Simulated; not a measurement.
The starting structures come from a database of crystals and need not be the phases stable at ambient conditions.

 Where the default PAW files enter, the runs use the earlier of the program's two default sets.

Consider the following.

```yaml
crystal:
  lattice:
    - [4.01132, 0.00000, 0.00000]
    - [-2.00566, 3.47391, 0.00000]
    - [2.00566, 1.15797, 6.54588]
  atoms:
    - { symbol: Al, position: [0.00048, 0.00024, 0.99928] }
    - { symbol: Ga, position: [0.99973, 0.49986, 0.50041] }
    - { symbol: As, position: [0.75031, 0.87516, 0.37453] }
    - { symbol: As, position: [0.74945, 0.37472, 0.87583] }
```

Space group of this cell: R3m. The cell is taken as given.

Method: r2SCAN (plane waves, PAW).

The current runs along the normal of the first two printed vectors; no spin-orbit coupling. Scaled by the factor s: the length along the current (ions clamped). Meshes 10×10×10 and 12×12 across the current in all rows.

```tsv
s	mean pressure (GPa)	slowest mid-gap decay constant κ (1/Å)
0.97	2.6	0.096
1.00	0.0	0.087
1.03	-1.9	?
```

Problem. Take the slope of the slowest mid-gap decay constant κ against ln s from the two given rows, extrapolate to s = 1.03, and say what the run there gives.

Solution. Slope = (0.096 − 0.087) / ln 0.97 = -0.295 1/Å. The line gives 0.087 + (-0.295) × ln 1.03 = 0.078 1/Å. The run gives 0.077 1/Å, 0.001 1/Å under the line, 14 % of the predicted step.
